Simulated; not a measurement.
## P₃N₅ (C2/c, No. 15; cell taken from a computed entry)

All values below come from r²SCAN-D4 (PAW).

Numerical settings: plane-wave cutoff 500 eV, 10×10×6 k mesh (along the axes of the cell as run), gaussian smearing 0.02 eV, scalar-relativistic PAW data made under PBE.

Cell: relaxed at this level.

| Property | Value |
|---|---|
| volume per atom | 12.21 Å³/atom |
| band gap | 4.17 eV (on the SCF k mesh) |

Measured, for comparison: band gap 5.87 ± 0.2 eV (temperature not stated, no zero-point or thermal correction, soft X-ray emission and absorption; as tabulated in Tolhurst et al. (2016), doi:10.1002/chem.201601149). Computed (rounded) less measured: band gap -1.70 eV.

Note: the relaxation could not lower the start's symmetry, so the cell can be a saddle point above a distorted one.

The computed numbers hold no vibrational or temperature effects.
